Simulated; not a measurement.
Consider a (001) superlattice of 6 layers of HfC and 6 of NaF (both in the rock salt type), in-plane lattice that of HfC; the cell holds Hf6C6Na6F6. HfC is a metal, and barriers are from its Fermi level to the edges of the other layer.

The numbers are results of PBE (plane waves to 420 eV, PAW), not measurements. Spin–orbit coupling is left out. Its k-point mesh 11×11×2, Fermi–Dirac width 0.05 eV.

Task: Predict its period and band alignment.

Result: 
- period = 28.47 Å
- in-plane lattice vector = 3.289 Å
- strain of bulk NaF held on this lattice, in plane and along the normal = -1.04 %, then +0.57 %
- hole barrier (PBE) = 4.93 eV
- electron barrier (PBE) = 1.23 eV
